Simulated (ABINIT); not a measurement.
# Short convergence ladders for PbTe (I4mm, 2 atoms in the cell)

```
PbTe
1.0
    0.00000     3.22031     3.22031
    3.22031     0.00000     3.22031
    3.22031     3.22031     0.00000
Te Pb
1 1
Direct
  0.50776   0.50776   0.49224
  0.00000   0.00000   0.00000
```

Base method: PBE, norm-conserving pseudopotentials (PseudoDojo nc-sr-05 PBE standard) (plane waves; ABINIT 10.0.3).

Base settings: pseudos = [Te.upf, Pb.upf]; ecut = 82 Ry; ixc = 11; occopt = 3; tsmear = 0.00183747 Ha; ngkpt = 3 3 3; nshiftk = 1; shiftk = 0 0 0; potentials = PseudoDojo nc-sr-05 PBE standard; nband = 21.

The count of work is k-points × plane waves × bands × iterations; it is no time. 

**The k-point mesh**

Only quantities that move along the ladder and can be compared are tabulated.

| ngkpt | free energy less the last step's (meV/atom) | pressure (GPa) | largest difference of a force vector from the last step's (eV/Å) | gap on the mesh (eV) | count of work / last |
|---|---|---|---|---|---|
| 2 2 2 | 841.98 | 9.94 | 0.579 | 0.596 | 0.011 |
| 3 3 3 | -24.71 | 2.49 | 0.038 | 1.843 | 0.030 |
| 5 5 5 | -0.89 | 2.54 | 0.017 | 1.203 | 0.099 |
| 7 7 7 | -0.68 | 2.52 | 0.005 | 1.007 | 0.20 |
| 9 9 9 | -0.19 | 2.53 | 0.002 | 0.906 | 0.38 |
| 10 10 10 | -0.01 | 2.54 | 0.001 | 0.729 | 0.52 |
| 13 13 13 | 0.00 | 2.54 | 0.000 | 0.818 | 1.0 |

Coarsest ngkpt that holds the forces within 0.01 eV/Å of the last step, with all finer ones: 7 7 7, at 0.20 of the last step's count of work; the step before is off by 0.017 eV/Å.

Coarsest ngkpt that holds the free energy within 0.5 meV/atom of the last step, with all finer ones: 9 9 9, at 0.38 of the last step's count of work; the step before is off by 0.68 meV/atom.

The gap on the mesh jumps up and down from mesh to mesh; it is no smooth measure of convergence.

**The width of Fermi-Dirac smearing**

The mesh stays at the base's, so the ladder's end is converged at best in this setting alone.

Only quantities that move along the ladder and can be compared are tabulated.

```csv
tsmear,free energy less the last step's (meV/atom),pressure (GPa),largest difference of a force vector from the last step's (eV/Å)
0.0367493 Ha,-661.49,5.30,0.094
0.0183747 Ha,-83.43,2.72,0.032
0.00734986 Ha,-1.37,2.48,0.001
0.00367493 Ha,-0.01,2.49,0.000
0.00073499 Ha,0.00,2.49,0.000
```

Widest tsmear that holds the free energy within 1 meV/atom of the last step, with all finer ones: 0.00367493 Ha; the step before is off by 1.4 meV/atom.

Widest tsmear that holds the forces within 0.005 eV/Å of the last step, with all finer ones: 0.00734986 Ha; the step before is off by 0.032 eV/Å.

Widest tsmear that holds the pressure within 0.2 GPa of the last step, with all finer ones: 0.00734986 Ha; the step before is off by 0.23 GPa.

On the base run: the starting cell has typed, rounded lattice constants, without a prior relaxation at this level. Its lattice was rescaled by up to half a per cent. One atom was moved a little off its site on purpose. Spin-orbit coupling is off. Another mesh or the band path of this cell gives a smaller gap, so this value is not converged in the mesh.
